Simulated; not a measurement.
An input for Al 10H (hchhhhhhhc) (a stacking that need not occur in nature):

Input:
```yaml
crystal:
  lattice:
    - [2.858096796, 0.0, 0.0]
    - [-1.429048398, 2.475184431, -0.000000017]
    - [0.0, -0.000000163, 23.336262522]
  atoms:
    - { symbol: Al, position: [0.0, 0.0, 0.0] }
    - { symbol: Al, position: [0.6666667, 1.3333333, 0.1] }
    - { symbol: Al, position: [0.3333333, 0.6666667, 0.2] }
    - { symbol: Al, position: [0.6666667, 1.3333333, 0.3] }
    - { symbol: Al, position: [0.3333333, 0.6666667, 0.4] }
    - { symbol: Al, position: [0.6666667, 1.3333333, 0.5] }
    - { symbol: Al, position: [0.3333333, 0.6666667, 0.6] }
    - { symbol: Al, position: [0.6666667, 1.3333333, 0.7] }
    - { symbol: Al, position: [0.3333333, 0.6666667, 0.8] }
    - { symbol: Al, position: [0.6666667, 1.3333333, 0.9] }
basis:
  ecutwfc: 420
  ecutrho_ratio: 4
  xc_grid: 2
kpoints:
  mp_grid: { grid: [21, 21, 2] }
hamiltonian:
  xc: pbe
  dispersion: none
  pseudopotentials: { kind: paw }
scf:
  n_extra_bands: 13
  occupations: { method: fermi_dirac, width: 0.05 }
output:
  forces: true
  stress: true
relax:
  f_tol: 0.01
  max_steps: 60
  cell: { stress_tol: 0.03 }
```

Level of theory: PBE (plane waves to 420 eV, PAW). No spin–orbit coupling. Its k-point mesh 21×21×2, Fermi–Dirac width 0.05 eV.

### Question
Write the closing report of this run, without the band table and long remarks, to eight decimals at most.

### Answer
```
SCF converged after 5 iterations
Free energy (F): -5374.789587 eV
Harris-Foulkes:  -5374.789587 eV  (|F-HF|=1.82e-12)
Internal energy: -5374.752599 eV  (E = F + TS)
E sigma→0 (E₀):  -5374.771093 eV
Entropy (-TS):   -0.036988 eV (-3.699 meV/atom)
Fermi energy:    7.876611 eV
--- Per-component energies (eV) ---
  E_band       = 104.251426
  E_kinetic    = 226.334995
  E_local      = 97.691987  (includes V_loc(G=0)·N_el)
  E_nonlocal   = 103.639877
  E_hartree    = 0.998935
  E_xc         = -396.860731
  E_vxc        = -288.918379  (∫ρ·V_xc dr)
  E_paw        = -4673.218971  (= ΣΔE_a)
  E_vpaw       = -36.494904  (= ΣTr[D̂ρ^β])
  E_aug_tail   = -0.000022  (compensation charges beyond the density's cutoff)
  E_ewald      = -733.338668
  E_smearing   = -0.036988  (= −TS)
  E_closure    = 0.000000  (closes the sum)
  Σ components = -5374.789587   (vs F -5374.789587, Δ=0.00e0)
--- Forces (eV/Å), atoms counted from 1 ---
  atom   1  Al    0.00000000     0.00000000    0.00000000
  atom   2  Al     0.00000000     0.00000000    -0.00020075
  atom   3  Al     0.00000000    0.00000000     0.00015270
  atom   4  Al     0.00000000     0.00000000    -0.00047094
  atom   5  Al     0.00000000     0.00000000    -0.00031480
  atom   6  Al     0.00000000     0.00000000    0.00000000
  atom   7  Al     0.00000000    0.00000000     0.00031480
  atom   8  Al    0.00000000    0.00000000     0.00047094
  atom   9  Al     0.00000000     0.00000000    -0.00015270
  atom  10  Al     0.00000000    0.00000000     0.00020075
  max |Σ_I F_I| component: 7.52e-18 eV/Å
--- Stress (GPa, compression-positive) ---
       -0.015010      0.000000      0.000000
        0.000000      -0.015010      0.000000
       0.000000      0.000000       0.027296
  P = ⅓ Tr σ = -0.0009 GPa (-0.009 kbar)
--- Relaxed structure (3 steps of the walk, 3 accepted, 1 SCFs on fresh bases) ---
  F+E_penalty+E_count = -5374.78958696 eV   max|allowed force component| = 4.709e-4 eV/Å   (the final SCF, on the basis selected at the relaxed cell)
  cell:  # Å, volume = 166.1881 Å³
    - [2.86347013, 0.0, 0.0]
    - [-1.43173506, 2.47983788, 0.0]
    - [0.0, -1.36516347e-9, 23.40366539]
  atoms:
    - { symbol: Al, position: [0.0, 0.0, 0.0] }
    - { symbol: Al, position: [0.66666667, 1.33333333, 0.09973835] }
    - { symbol: Al, position: [0.33333333, 0.66666667, 0.19932089] }
    - { symbol: Al, position: [0.66666667, 1.33333333, 0.29971416] }
    - { symbol: Al, position: [0.33333333, 0.66666667, 0.39994308] }
    - { symbol: Al, position: [0.66666667, 1.33333333, 0.5] }
    - { symbol: Al, position: [0.33333333, 0.66666667, 0.60005692] }
    - { symbol: Al, position: [0.66666667, 1.33333333, 0.70028584] }
    - { symbol: Al, position: [0.33333333, 0.66666667, 0.80067911] }
    - { symbol: Al, position: [0.66666667, 1.33333333, 0.90026165] }
```

Cost: very roughly 80 core-seconds.
